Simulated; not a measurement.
# Element substitutions in SrZrO3

The parent structure is SrZrO3 in the cubic perovskite structure (space group Pm-3m, No. 221).

```cif
data_O3SrZr
_chemical_formula_sum 'Sr1 Zr1 O3'
_space_group_name_H-M_alt 'Pm-3m'
_space_group_IT_number 221
_space_group_name_Hall '-P 4 2 3'
_cell_length_a 4.12994
_cell_length_b 4.12994
_cell_length_c 4.12994
_cell_angle_alpha 90.000
_cell_angle_beta 90.000
_cell_angle_gamma 90.000
loop_
_atom_site_label
_atom_site_type_symbol
_atom_site_symmetry_multiplicity
_atom_site_Wyckoff_symbol
_atom_site_fract_x
_atom_site_fract_y
_atom_site_fract_z
_atom_site_occupancy
Sr1 Sr 1 b 0.50000 0.50000 0.50000 1
Zr1 Zr 1 a 0.00000 0.00000 0.00000 1
O1 O 3 d 0.00000 0.00000 0.50000 1
```

Each row replaces one element on all its sites; cell and atoms are relaxed.

Level of theory: PBEsol, PAW, 420 eV (scalar-relativistic without spin-orbit coupling).

```tsv
variant	band gap	density	shortest interatomic distance
base	3.31 eV	5.35 g/cm³	2.065 Å
Sr → Be	zero	3.70 g/cm³	2.027 Å
O → N	zero	4.89 g/cm³	2.108 Å
Zr → Hf	3.72 eV	7.54 g/cm³	2.053 Å
```

With Hf present, leaving out spin-orbit coupling can change the band edges. No phonon test of stability was made. As relaxed here, ZrBeO3 and SrZrN3 are hypothetical phases, not in the database extracts checked. The final runs are not spin-polarised. An odd electron count without spin: SrZrN3. Many cubic perovskites are stable only at high temperature; tilts and polar distortions were not tested. A zero or small gap of ZrBeO3 can be the functional's error rather than a property of the material.
